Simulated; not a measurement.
Base system: CdO in the rock salt structure (space group Fm-3m, No. 225).

```xyz
2
Lattice="0.0000 2.3451 2.3451 2.3451 0.0000 2.3451 2.3451 2.3451 0.0000" Properties=species:S:1:pos:R:3 pbc="T T T"
O      0.0000     0.0000     0.0000
Cd     2.3451     2.3451     2.3451
```

Levels (PAW): PBEsol (420 eV, no SOC); r2SCAN (500 eV, no SOC); PBEsol+SOC (420 eV, noncollinear with spin-orbit coupling).

One geometry, relaxed with PBEsol, under each level:

Notes on the quantities. electron mass: principal values.

| level | band gap | electron mass | pressure |
|---|---|---|---|
| PBEsol | zero | – | 0.0 GPa |
| r2SCAN | ? | ? | ? |
| PBEsol+SOC | zero | – | 0.0 GPa |

Task: Give the withheld r2SCAN results.

Result: 
- r2SCAN, band gap: 0.12 eV
- r2SCAN, electron mass: 0.14 mₑ
- r2SCAN, pressure: 1.5 GPa

The other levels were not relaxed again; they use the same geometry. Differences between runs with and without spin-orbit coupling are approximate. Effective masses come from finite differences of ±0.01 Å⁻¹. Each relaxation kept the symmetry of its starting cell; stability was not tested. Whether a small gap is open or closed can change with the level of theory.
